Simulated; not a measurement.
The starting structures come from a database of crystals and need not be the phases stable at ambient conditions.

 Where the default PAW files enter, the runs use the earlier of the program's two default sets.

Consider the following.

```
MgSe
1.0
    3.86607     0.00000     0.00000
   -1.93304     3.34812     0.00000
    1.93304     1.11604     3.15663
Mg Se
1 1
Direct
  0.00000   0.00000   0.00000
  0.00000   0.50000   0.50000
```

Space group of this cell: Fm-3m, rock salt. The cell is taken as given.

All values below come from r2SCAN (plane waves, PAW).

The current runs along the normal of the first two printed vectors; no spin-orbit coupling. Scaled by the factor s: both lengths across the current (ions clamped). Meshes 12×12×12 and 12×12 across the current in all rows.

| s | mean pressure (GPa) | slowest mid-gap decay constant κ (1/Å) |
|---|---|---|
| 0.98 | 3.2 | ? |
| 1.00 | 0.2 | 0.179 |
| 1.02 | -2.2 | 0.170 |

Q: Take the slope of the slowest mid-gap decay constant κ against ln s from the two given rows, extrapolate to s = 0.98, and say what the run there gives.

A: Slope = (0.170 − 0.179) / ln 1.02 = -0.454 1/Å. The line gives 0.179 + (-0.454) × ln 0.98 = 0.188 1/Å. The run gives 0.190 1/Å, 0.002 1/Å over the line, 20 % of the predicted step.
